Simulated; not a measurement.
Start from ZnNi3C in the anti-perovskite structure (space group Pm-3m, No. 221; a = 3.720 Å; non-magnetic; a cell from a computed database, its experimental status unchecked).

The values are results of an electronic-structure code, PBEsol, PAW, cutoff 420 eV, without spin-orbit coupling, not measurements.

Base values:

| Item | Value |
|---|---|
| Volume per atom | 10.30 Å³ |

Now apply this change: the run starts spin-polarised, with antiparallel moments, in a 10-atom cell (cell doubled with q = (1/2, 1/2, 1/2) in the reciprocal basis of the base), and the cell is relaxed again.

Starting cell:

```
ZnNi3C
1.0
   -3.72006    -3.72006     0.00000
   -3.72006     0.00000    -3.72006
    0.00000    -3.72006    -3.72006
Zn Ni C
2 6 2
Direct
  0.00000   0.00000   0.00000
  0.50000   0.50000   0.50000
  0.00000   0.00000   0.50000
  0.50000   0.50000   0.00000
  0.00000   0.50000   0.00000
  0.50000   0.00000   0.50000
  0.50000   0.00000   0.00000
  0.00000   0.50000   0.50000
  0.75000   0.75000   0.75000
  0.25000   0.25000   0.25000
```

Problem. Estimate the effect on the energy relative to the base and volume per atom.

Solution. The antiparallel moments vanish on relaxation, and the cell returns to the non-magnetic state of the base. So the energy stays essentially unchanged (to 0.01 eV only: unlike meshes or grids); the volume per atom is still 10.30 Å³.

Stability against distortions was not tested. The base was also started with moments, which died away too; another magnetic solution may exist. All final runs are without spin polarisation.
